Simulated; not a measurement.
Band offsets of GaAs less AlP at a (0001) junction, both in the wurtzite type (AlP and GaAs held in this type, which need not be the stable form) on the lattice of AlP, plain interfaces, from a 6/6 superlattice relaxed at PBE. Every level ran on that geometry; hybrids on coarser meshes.

Values marked by level come from PBE (plane waves to 420 eV, PAW); HSE06 (plane waves to 420 eV, PAW); HSE06 with spin-orbit coupling (plane waves to 420 eV, PAW). Geometries and values that name no level are of the first. Values not marked SOC have no spin–orbit coupling; PBE gaps are too small against experiment. Its k-point mesh 9×9×1, Fermi–Dirac width 0.01 eV. HSE06 ran on meshes of its own (6×6×3, 6×6×1); its edges and gaps are taken over the mesh and over extra points off it, mostly where PBE has its edges.

```tsv
level	valence offset (eV)	conduction offset (eV)	alignment
PBE	+1.12	–	–
HSE06 edges, PBE line-up	[?]	[?]	[?]
HSE06	[?]	[?]	–
HSE06+SOC	[?]	[?]	[?]
```

**Question.** Fill in the missing entries.

**Answer.** 
- HSE06 edges, PBE line-up, valence offset (eV): +1.20
- HSE06 edges, PBE line-up, conduction offset (eV): -0.34
- HSE06 edges, PBE line-up, alignment: type I
- HSE06, valence offset (eV): +1.24
- HSE06, conduction offset (eV): -0.30
- HSE06+SOC, valence offset (eV): +1.34
- HSE06+SOC, conduction offset (eV): -0.30
- HSE06+SOC, alignment: type I

Against the last row, PBE's valence offset differs by -0.22 eV (PBE less that row).
